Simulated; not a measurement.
Start from HgTe in the zinc blende structure (space group F-43m, No. 216; a = 6.6507 Å).

The values are results of PBE/PAW, no spin-orbit coupling, not measurements.

One change was made to it. Results:

```csv
quantity,base,after
density,7.41 g/cm³,7.18 g/cm³
band gap,zero,zero
```

What was done to the base?
(A) pressure 2.1 GPa
(B) pressure −1 GPa
(C) pressure −2 GPa

B, pressure −1 GPa. For comparison, the density in the other runs: pressure 2.1 GPa gives 7.82 g/cm³; pressure −2 GPa gives 6.91 g/cm³.

With Hg and Te present, leaving out spin-orbit coupling can change the band edges. Load acts through the strain it causes; cell and atoms are relaxed under it. No phonon test of stability was made. Tetrahedral semiconductors of this kind turn to denser phases somewhere between about 1 and 50 GPa; those were not computed, so compressed cells here can lie past the real transition. All final runs are without spin polarisation. The zero gap of the unstrained crystal is real: zinc blende HgTe is a semimetal with inverted bands, whose filled and empty states touch at Γ.
